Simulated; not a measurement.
## HgSe under a change: uniaxial stress, 3 GPa tension along x

Consider HgSe in the zinc blende structure (space group F-43m, No. 216; a = 6.1835 Å). Axes: x, y, z lie along the cube axes.

One thing is altered: uniaxial stress, 3 GPa tension along x, with the cell and atoms free to relax against it.

Calculations: r2SCAN (plane waves to 500 eV, PAW, no SOC). Settings: 9×9×9 k-points, 0.05 eV Fermi–Dirac smearing.

```csv
quantity,base,changed,shift
volume per atom,29.55 Å³,29.89 Å³,+0.34 Å³
space group,F-43m (No. 216),I-4m2 (No. 119),–
shortest interatomic distance,267.8 pm,270.2 pm,+2.4 pm
energy relative to the base (free energy F),0 meV/atom,+26 meV/atom,+26 meV/atom
band gap,zero,zero,–
"strain response (xx, yy, zz) (rough)",–,"(+10.95, −4.52, −4.52) %",–
```

Final structure:

```
HgSe
1.0
    0.00000     2.95196     2.95196
    3.43025     0.00000     2.95196
    3.43025     2.95196     0.00000
Se Hg
1 1
Direct
  0.25000   0.25000   0.25000
  0.00000   0.00000   0.00000
```

Cost of the whole job for the changed cell (relaxation, final SCF and bands): very roughly 2.3 core-minutes.

A case with no gap was solved on a k-mesh chosen for an insulator, which is coarse for it. Without a gap, meshes like the base's 9×9×9 leave anisotropic stresses uncertain by several tenths of a GPa, and small strain energies with them. With Hg present, leaving out spin-orbit coupling can change the band edges. Beyond what the load breaks, stability against distortions was not tested. All final runs are without spin polarisation. A zero or small gap of HgSe can be the functional's error rather than a property of the material.

The program is an electronic-structure code.
